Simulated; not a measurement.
Effective masses and thermopower of BAs (R3m)

Given:

```
AsB
1.0
    0.14495     2.51453     2.51453
    2.51453     0.14495     2.51453
    2.51453     2.51453     0.14495
B As
1 1
Direct
  0.00108   0.00108   0.00108
  0.24892   0.24892   0.24892
```

All values below come from PBE with spin-orbit coupling, rigid bands (plane waves, PAW). Condition of this run: uniaxial stress along [111] of -22.4 GPa (compression positive) (the target of the relaxation). Geometry: cell and atoms relaxed with PBEsol, then loaded as said.

The band gap comes out as 0.78 eV, the electron conductivity mass (300 K, dilute) is 0.36 mₑ and the hole conductivity mass (300 K, dilute) is 0.34 mₑ. The effective density of states N_c (300 K) is 6.3e19 cm⁻³ and the effective density of states N_v (300 K) is 5.9e18 cm⁻³. The density-of-states mass, electrons comes out as 1.84 mₑ, the density-of-states mass, holes is 0.38 mₑ and the Seebeck coefficient, n-type 1e19 cm⁻³, 300 K comes out as -363 μV/K. The best n-type power factor at 300 K for τ = 10 fs (best axis; densities from 1e16 to 1e21 cm⁻³ tried, whether or not they can be reached) comes out as 23 μW/(cm·K²) at 1e20 cm⁻³ and the Seebeck coefficient, p-type 1e19 cm⁻³, 300 K is 202 μV/K. The best p-type power factor at 300 K for τ = 10 fs (best axis; densities from 1e16 to 1e21 cm⁻³ tried, whether or not they can be reached) is 6.0 μW/(cm·K²) at 1e20 cm⁻³.

Rigid bands; masses and Seebeck coefficients take one relaxation time τ for all states and one kind of carrier; polarons and phonon drag are left out. Geometry: cell and atoms relaxed with PBEsol.
